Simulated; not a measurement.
**Response to strain in hypothetical rock salt ZnSe**

Base system: ZnSe in the rock salt structure (space group Fm-3m, No. 225; a = 5.2711 Å; a hypothetical phase, not in the database extracts checked; relaxed with 0.1 eV smearing). Axes: x, y, z lie along the cube axes.

Strains are applied to the cell and any free atomic positions relax; under biaxial strain the out-of-plane vector relaxes too.

Computed with PBEsol, PAW, 420 eV (no spin-orbit coupling).

Notes on the quantities. energy relative to the base: free energy F.

| variant | space group | energy relative to the base | volume per atom |
|---|---|---|---|
| base | Fm-3m (No. 225) | 0 meV/atom | 18.31 Å³ |
| biaxial strain +2.03 %, plane normal [001], relaxed out of plane | I4/mmm (No. 139) | +6.5 meV/atom | 18.78 Å³ |
| uniaxial strain ε_xx = +0.75 % | I4/mmm (No. 139) | +0.4 meV/atom | 18.44 Å³ |
| tensor shear ε_xz = +1.95 % | Immm (No. 71) | +3.3 meV/atom | 18.30 Å³ |

Whether these cells are dynamically stable was not tested. The base started in Pnma and relaxed to Fm-3m at this level. All final runs are without spin polarisation.
